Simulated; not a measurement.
Start from Te (space group P3_121, No. 152; a = 4.624 Å, c = 5.903 Å; made of chains). Axes: x lies along a and z along c of the hexagonal cell.

Calculations: DFT with r2SCAN, PAW potentials and a 500 eV plane-wave cutoff, no SOC.

Strains are applied to the cell and any free atomic positions relax.

One change was made to it. Results:

The electron mass changes from 0.089 mₑ along c, 0.11 mₑ across (at H) to 0.088 mₑ along z, 0.11 mₑ across (at H); the band gap stays essentially unchanged (0.55 eV against 0.54 eV).

Problem. Name the change that was made.
(A) uniaxial strain ε_zz = −0.79 %
(B) uniaxial strain ε_xx = −0.35 %
(C) isotropic strain +3.00 %

Solution. B, uniaxial strain ε_xx = −0.35 %. For comparison, the band gap in the other runs: uniaxial strain ε_zz = −0.79 % gives 0.59 eV; isotropic strain +3.00 % gives 0.50 eV.

Spin-orbit coupling, missing from the scalar runs, can matter with Te. Effective masses come from finite differences of ±0.01 Å⁻¹. Stability against distortions was not tested. No dispersion term is included, though the crystal is made of layers, chains or molecules, so its spacings can come out too wide.
